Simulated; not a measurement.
# Several settings converged on a (111) slab of CeO2 (cut from a parent of space group no. 225; 9 atoms in the cell)

```
CeO2
1.0
    3.80632     0.00000     0.00000
    1.90316     3.29637     0.00000
    0.00000     0.00000    21.76961
Ce O
3 6
Direct
  0.00000   0.00000   0.35724
  0.33333   0.33333   0.50000
  0.66667   0.66667   0.64276
  0.66667   0.66667   0.32155
  0.33333   0.33333   0.39293
  0.00000   0.00000   0.46431
  0.66667   0.66667   0.53569
  0.33333   0.33333   0.60707
  0.00000   0.00000   0.67845
```

Base method: PBE (plane waves, PAW).

Base settings: basis.ecutwfc = 420 eV; kpoints.mp_grid.grid = 7 7 1; hamiltonian.xc = pbe; hamiltonian.pseudopotentials = {kind: paw} (the program's default PAW files); scf.occupations.method = fermi_dirac; scf.occupations.width = 0.01 eV.

The count of work is k-points × plane waves × bands × iterations; it is no time. 

**The k-point mesh**

Only quantities that move along the ladder and can be compared are tabulated.

These are the values that this program gave, and no reference.

```csv
kpoints.mp_grid.grid,free energy less the last step's (meV/atom),largest difference of a force vector from the last step's (eV/Å),gap on the mesh (eV),count of work / last
2 2 1,43.56,0.092,2.132,0.060
3 3 1,0.51,0.007,1.978,0.083
4 4 1,0.06,0.001,1.968,0.10
5 5 1,0.00,0.000,2.013,0.12
6 6 1,-0.01,0.000,1.982,0.17
7 7 1,-0.02,0.000,1.962,0.20
9 9 1,0.01,0.000,1.979,0.30
10 10 1,-0.01,0.000,1.965,0.35
12 12 1,0.00,0.000,1.968,0.47
14 14 1,0.01,0.000,1.962,0.60
16 16 1,0.01,0.000,1.967,0.75
19 19 1,0.00,0.000,1.963,1.0
```

Coarsest kpoints.mp_grid.grid that holds the free energy within 2 meV/atom of the last step, with all finer ones: 3 3 1, at 0.083 of the last step's count of work; the step before is off by 44 meV/atom.

Coarsest kpoints.mp_grid.grid that holds the forces within 0.02 eV/Å of the last step, with all finer ones: 3 3 1, at 0.083 of the last step's count of work; the step before is off by 0.092 eV/Å.

The gap on the mesh jumps up and down from mesh to mesh; it is no smooth measure of convergence.

**The depth of the slab**

On a (111) slab of CeO2 (cut from a parent of space group no. 225; 3 atoms in the cell), and deeper slabs.

Surface energy = (E_slab − N e_bulk)/2A, with e_bulk from the bulk crystal on its finest mesh (286 k-points); errors per atom of slab and bulk, whose meshes differ, grow with N. The bulk cell stands at 8.6 GPa at this level, so the slab is strained in the plane.

The mesh stays at the base's, so the ladder's end is converged at best in this setting alone.

Only quantities that move along the ladder and can be compared are tabulated.

These are the values that this program gave, and no reference.

| atoms | unrelaxed surface energy (J/m²) | gap on the mesh (eV) | count of work / last |
|---|---|---|---|
| 3 | 0.634 | 1.962 | 0.030 |
| 6 | 0.560 | 1.910 | 0.080 |
| 9 | 0.559 | 1.962 | 0.15 |
| 12 | 0.559 | 1.966 | 0.25 |
| 15 | 0.559 | 1.975 | 0.39 |
| 18 | 0.560 | 1.979 | 0.52 |
| 24 | 0.559 | 1.985 | 0.82 |
| 27 | 0.559 | 1.986 | 1.0 |

Smallest size that holds the gap on the mesh within 0.05 eV of the last step, with all finer ones: 9, at 0.15 of the last step's count of work; the step before is off by 0.076 eV.

Smallest size that holds the unrelaxed surface energy within 0.01 J/m² of the last step, with all finer ones: 6, at 0.080 of the last step's count of work; the step before is off by 0.075 J/m².

On the base run: the starting cell has typed, rounded lattice constants, without a prior relaxation at this level. The slab is cut from that crystal, and its faces are unrelaxed. Its lattice was rescaled by up to half a per cent. Spin-orbit coupling is off. Spin polarisation is off, though cut faces can carry moments; a gap of a slab can lie between surface states. The 4f shell of Ce⁴⁺ is empty, and the gap lies between filled O 2p and empty Ce 4f states; PBE without U or exact exchange can misplace the latter.

Keys are those of the program.
